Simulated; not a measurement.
LiC (Immm), PBEsol, rigid bands: band gap 3.16 eV, N_c = 1.34e19 cm⁻³ and N_v = 2.48e20 cm⁻³ at 300 K, conductivity masses along x (a = (-1.79, 2.40, 2.65) Å; b = (1.79, -2.40, 2.65) Å; c = (1.79, 2.40, -2.65) Å) of 1.34 mₑ (electrons) and 5.25 mₑ (holes). Take k_BT = 0.02585 eV.

**Question.** A film of it is 8 nm thick, with its normal along the direction named. Estimate the confinement energies in an infinite well.

**Answer.** ħ²π²/(2m t²) = 0.376 eV·nm²/(m/mₑ × t²) gives 4.38 meV for electrons and 1.12 meV for holes, so the gap would widen to about 3.17 eV. Finite barriers and nonparabolic bands lower this, and with several valleys or bands the heaviest mass along the normal sets the lowest level, not this average.

**Question.** Find the intrinsic carrier density and the intrinsic Fermi level.

**Answer.** n_i = √(N_c N_v) exp(−E_g/2k_BT) = 5.76e19 × exp(−61.12) cm⁻³, or 1.62e-07 cm⁻³ with unrounded inputs. The level lies (k_BT/2) ln(N_v/N_c) = 38 meV from mid-gap (positive towards the conduction band). Each 0.1 eV added to the gap lowers n_i by a factor of 6.9.

**Question.** What thermal injection velocity √(2k_BT/πm) limits a ballistic channel along the direction named?

**Answer.** 4.65e6 cm/s for electrons and 2.35e6 cm/s for holes, a ratio of √(m_h/m_e) = 1.98, for dilute carriers.

Rigid, parabolic bands with the computed gap; masses take one relaxation time for all states. Spin-orbit coupling is left out.

Formula and space group known from diffraction (Crystallography Open Database), not checked to be the room-temperature form: LiC (Immm).
